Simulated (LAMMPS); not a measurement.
One boundary with several potentials: a symmetric tilt boundary about [001] in Cu (fcc), boundary plane (610) of one grain on (6-10) of the other, Σ37.

Models:
- EAM-type AlCu.eam.alloy: classical force field (static), pair style eam/alloy, file AlCu.eam.alloy (LAMMPS); Cai and Ye, Phys Rev B, 54, 8398-8410 (1996)
- EAM-type CuNi.eam.alloy: classical force field (static), pair style eam/alloy, file CuNi.eam.alloy (LAMMPS); Onat and Durukanoglu, J Phys Cond Matt, 26, 035404 (2014)
- EAM-type Cu_mishin1.eam.alloy: classical force field (static), pair style eam/alloy, file Cu_mishin1.eam.alloy (LAMMPS); Mishin, Phys Rev B, 63, 224106 (2001)
- EAM-type smf7: classical force field (static), pair style eam, the elements' _smf7.eam files (smf7) (LAMMPS); Foiles, Phys Rev B 32, 7685 (1985)
- EAM-type universal-3 set of Foiles, Baskes and Daw: classical force field (static), pair style eam, the elements' _u3.eam files (universal-3 set of Foiles, Baskes and Daw) (LAMMPS); Foiles et al, Phys Rev B, 33, 7983 (1986)

```json
[
 {"potential": "EAM-type AlCu.eam.alloy", "energy": "0.807 J/m²", "excess volume": "0.21 Å", "lattice constant": "3.615 Å"},
 {"potential": "EAM-type CuNi.eam.alloy", "energy": "0.828 J/m²", "excess volume": "0.23 Å", "lattice constant": "3.615 Å"},
 {"potential": "EAM-type Cu_mishin1.eam.alloy", "energy": "0.838 J/m²", "excess volume": "0.19 Å", "lattice constant": "3.615 Å"},
 {"potential": "EAM-type smf7", "energy": "0.806 J/m²", "excess volume": "0.20 Å", "lattice constant": "3.615 Å"},
 {"potential": "EAM-type universal-3 set of Foiles, Baskes and Daw", "energy": "0.814 J/m²", "excess volume": "0.19 Å", "lattice constant": "3.615 Å"}
]
```
